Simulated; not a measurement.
## From total energies to the order of phases: HfO2 with one Ce

Cells of 16 cation and 32 anion sites of HfO2, atoms and cell relaxed at PBE from the phase named, static lattice at 0 K. Energies are per cation site over the monoclinic cell of the same make-up. Metal guests replace cations. These are ordered model cells; other placings weren't searched. A relaxation keeps the symmetry of its start, so cells that end above P1 had no distortion open that lowers it, and may be saddles; none was kicked.

Plane-wave PAW runs of the program, PBE at 420 eV, r2SCAN at 500 eV on the PBE geometry, without spin–orbit coupling or a Hubbard term. No spin polarisation.

| phase | total energy of the cell, PBE (eV) | volume (Å³) | highest filled to lowest empty level, PBE (eV) | space group at the end |
|---|---|---|---|---|
| monoclinic | -260640.267 | 576.4 | 2.03 | P1 |
| polar orthorhombic | -260639.227 | 555.8 | 1.95 | P1 |
| antipolar orthorhombic | -260639.361 | 551.2 | 2.03 | P1 |
| tetragonal | -260638.130 | 553.7 | 2.31 | P-42m |

Question: Give each phase's energy per cation site against the monoclinic cell, and name the lowest of the phases shown.

Answer: 
- polar orthorhombic: (-260639.227 − (-260640.267)) eV / 16 = +65 meV
- antipolar orthorhombic: (-260639.361 − (-260640.267)) eV / 16 = +57 meV
- tetragonal: (-260638.130 − (-260640.267)) eV / 16 = +134 meV

The monoclinic cell is the lowest of those shown, at 0 K; surfaces, strain and heat, which films add, aren't in these numbers. On the same geometries r2SCAN gives +45 meV (polar orthorhombic), +31 meV (antipolar orthorhombic), +115 meV (tetragonal).
